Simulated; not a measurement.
A set of related cells and their work function (top / bottom face where they differ).

Cell A: a slab of W (bcc, Im-3m) cut along (110), 33 atoms, oblique cell of 6.37 × 5.51 Å (28.7 Å²), symmetry Cm within 0.02 Å, 16.8 Å thick under 16 Å of vacuum, in-plane vectors held at the crystal's; planes from bottom to top: W4 × 8 | O; added, foreign or displaced atoms, above the top plane: O bound to 3 W at 2.06–2.10 Å; spin state with PBE: run without spin, k-point mesh 7×8×1.
```xyz
33
Lattice="6.3677 0.0000 0.0000 3.1838 4.5026 0.0000 0.0000 0.0000 33.2914" Properties=species:S:1:pos:R:3 pbc="T T T"
W      6.3674     2.2554     8.0827
W      3.1837     2.2548     8.0826
W      4.7756     0.0039     8.0814
W      1.5917     0.0033     8.0811
W     -0.0002     0.0039    10.2533
W      3.1836     0.0040    10.2535
W      1.5916     2.2548    10.2522
W      4.7755     2.2556    10.2529
W      6.3673     2.2555    12.5135
W      3.1838     2.2556    12.5135
W      4.7756     0.0031    12.5104
W      1.5917     0.0050    12.5125
W      0.0001     0.0042    14.7613
W      3.1834     0.0043    14.7612
W      1.5918     2.2572    14.7598
W      4.7756     2.2534    14.7589
W      6.3673     2.2559    17.0167
W      3.1842     2.2559    17.0166
W      4.7758     0.0062    17.0168
W      1.5921     0.0014    17.0091
W     -0.0036     0.0044    19.2657
W      3.1874     0.0042    19.2658
W      1.5919     2.2450    19.2561
W      4.7757     2.2641    19.2605
W      6.3736     2.2484    21.5337
W      3.1778     2.2481    21.5345
W      4.7767    -0.0197    21.4899
W      1.5929    -0.0021    21.5285
W     -0.0030    -0.0178    23.7664
W      3.1866    -0.0161    23.7637
W      1.5910     2.3109    23.7222
W      4.7773     2.1338    23.6359
O      1.5928     0.5872    24.9255
```

Cell B: a slab of W (bcc, Im-3m) cut along (110), 9 atoms, oblique cell of 3.18 × 2.76 Å (7.2 Å²), symmetry Cm within 0.02 Å, 16.9 Å thick under 16 Å of vacuum, in-plane vectors held at the crystal's; planes from bottom to top: W × 8 | O; added, foreign or displaced atoms, above the top plane: O bound to 3 W at 2.01–2.09 Å; spin state with PBE: run without spin, k-point mesh 18×20×1.
```
CELL_PARAMETERS angstrom
      3.18384     0.00000     0.00000
      1.59192     2.25131     0.00000
      0.00000     0.00000    33.29142
ATOMIC_POSITIONS crystal
  W  0.49481 0.01048 0.24330
  W  0.99487 0.01032 0.30849
  W  0.49496 0.01014 0.37639
  W  0.99495 0.01017 0.44395
  W  0.49501 0.01004 0.51171
  W  0.99636 0.00730 0.57907
  W  0.50325 0.99368 0.64720
  W  0.02163 0.95660 0.71473
  O  0.37917 0.24126 0.75076
```

Computed with an electronic-structure code (plane waves, PAW), its PAW set soft_1, cutoff 420 eV, 500 eV for r2SCAN. The structures are at rest with PBE, within the held lattices; other levels are single points on them. Neutral cells; Fermi-Dirac smearing of at most 0.10 eV in the solids, energies taken to zero width. The lattices are those relaxed with PBE, so at other levels the solids can be strained, which adds to the spread. Larger cells are relaxed from a start prepared with the learned potential CHGNet, on a coarser mesh till forces fall under 0.03 eV/Å, which some starts already meet. No structure search was made; lower ones may exist. The runs are scalar-relativistic, without spin-orbit coupling. No Hubbard U is applied. No correction for cell size. A dispersion term ran beside these levels; it doesn't touch the electrons. Vacuum level less Fermi level; the slabs are metallic.

Problem. Predict the work function (top / bottom face where they differ) (eV) of each cell with PBE.

Solution. 
```
cell          PBE
----  -----------
A     4.76 / 4.79
B     6.29 / 4.79
```

With PBE the top face's value of B exceeds that of A by 1.53 eV.

Problem. How do the other levels compare?

Solution. 
| cell | r2SCAN |
|---|---|
| A | 4.80 / 4.86 |
| B | 6.53 / 4.86 |

With r2SCAN the top face's value of B exceeds that of A by 1.73 eV.

The program is a first-principles code.
